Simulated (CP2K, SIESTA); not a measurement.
A SIESTA input for a self-consistent single point of CuRhO₂ (P1, 4 atoms in the cell) (DFT, LDA PW92, numerical atomic orbitals DZP, PseudoDojo LDA standard norm-conserving potentials (rewritten from UPF to PSML)):

```
# files in the folder: Cu.psml Rh.psml O.psml (PseudoDojo LDA standard)
SystemName  CuRhO2
SystemLabel curho2

NumberOfAtoms                4
NumberOfSpecies              3
%block ChemicalSpeciesLabel
  1 29 Cu
  2 45 Rh
  3 8 O
%endblock ChemicalSpeciesLabel
LatticeConstant              1.0 Ang
%block LatticeVectors
     1.561316000    0.901426000    5.756140000
    -1.561316000    0.901426000    5.756140000
     0.000000000   -1.802853000    5.756140000
%endblock LatticeVectors
AtomicCoordinatesFormat      ScaledCartesian
%block AtomicCoordinatesAndAtomicSpecies
    -0.011672398   -0.031941143    0.037259494  1
     0.039584045    0.030212608    8.609798210  2
    -0.047331295    0.007663935   15.419755053  3
     0.019422771   -0.005936900    1.835817242  3
%endblock AtomicCoordinatesAndAtomicSpecies

XC.functional                LDA
XC.authors                   PW92
PAO.BasisSize                DZP
PAO.EnergyShift              0.01 Ry
MeshCutoff                   350 Ry
%block kgrid.MonkhorstPack
    6   0   0  0.0
    0   6   0  0.0
    0   0   6  0.0
%endblock kgrid.MonkhorstPack
OccupationFunction           FD
ElectronicTemperature        0.05 eV

MaxSCFIterations             150
SCF.Mixer.Method             Broyden
SCF.Mixer.Weight             0.25
SCF.Mixer.History            8
SCF.DM.Tolerance             1.0E-05
Diag.ParallelOverK           true
WriteForces                  true
```

Task: Write the same calculation as an input for CP2K.

Result: This is the input that was run; spellings and numerical settings could be chosen otherwise.

```
&GLOBAL
  PROJECT bulk
  RUN_TYPE ENERGY_FORCE
  PRINT_LEVEL MEDIUM
&END GLOBAL
&FORCE_EVAL
  METHOD Quickstep
  STRESS_TENSOR ANALYTICAL
  &DFT
    BASIS_SET_FILE_NAME BASIS_MOLOPT
    POTENTIAL_FILE_NAME GTH_POTENTIALS
    &QS
      METHOD GPW
      EPS_DEFAULT 1E-10
    &END QS
    &MGRID
      CUTOFF 600
      REL_CUTOFF 40
      NGRIDS 5
    &END MGRID
    &SCF
      SCF_GUESS ATOMIC
      EPS_SCF 1E-6
      MAX_SCF 100
      ADDED_MOS 8
      &DIAGONALIZATION
        ALGORITHM STANDARD
      &END DIAGONALIZATION
      &MIXING
        METHOD BROYDEN_MIXING
        ALPHA 0.3
        NBUFFER 12
        BETA 1
      &END MIXING
      &SMEAR ON
        METHOD FERMI_DIRAC
        ELECTRONIC_TEMPERATURE [K] 580.23
      &END SMEAR
    &END SCF
    &KPOINTS
      SCHEME MONKHORST-PACK 6 6 6
      GAMMA_CENTERED T
    &END KPOINTS
    &XC
      &XC_FUNCTIONAL PADE
      &END XC_FUNCTIONAL
    &END XC
    &PRINT
      &MO
        EIGENVALUES T
        OCCUPATION_NUMBERS T
        NDIGITS 8
        FILENAME mo
        &EACH
          QS_SCF 0
        &END EACH
        ADD_LAST NUMERIC
      &END MO
      &MULLIKEN ON
      &END MULLIKEN
    &END PRINT
  &END DFT
  &SUBSYS
    &CELL
      A 6.03186700 0.00000000 0.00000000
      B 5.22359100 3.01621000 0.00000000
      C 5.22359100 1.39980500 2.67171600
      PERIODIC XYZ
    &END CELL
    &COORD
      Cu       0.02776155     0.01952371     0.03732120
      Rh       8.23098989     2.16473970     1.30223178
      O       14.70378392     3.98928515     2.37812380
      O        1.75603894     0.45047092     0.28989722
    &END COORD
    &KIND Cu
      BASIS_SET DZVP-MOLOPT-SR-GTH
      POTENTIAL GTH-PADE-q11
    &END KIND
    &KIND Rh
      BASIS_SET DZVP-MOLOPT-SR-GTH
      POTENTIAL GTH-PADE-q17
    &END KIND
    &KIND O
      BASIS_SET DZVP-MOLOPT-SR-GTH
      POTENTIAL GTH-PADE-q6
    &END KIND
  &END SUBSYS
  &PRINT
    &FORCES ON
    &END FORCES
    &STRESS_TENSOR ON
    &END STRESS_TENSOR
  &END PRINT
&END FORCE_EVAL
```

Basis, cutoffs, solver keys and any potentials are the target program's own. This input uses DFT LDA (Pade form), GPW, DZVP-MOLOPT-SR-GTH basis, GTH-PADE potentials (GTH_POTENTIALS). LDA parametrisations can differ slightly between programs.

The starting cell comes from a database of computed structures (which also holds hypothetical and non-ambient phases and stackings), without a prior relaxation at this level. Its lattice was rescaled by a random factor within 2.5 % of one. For this run, on top of that: atoms moved at random.
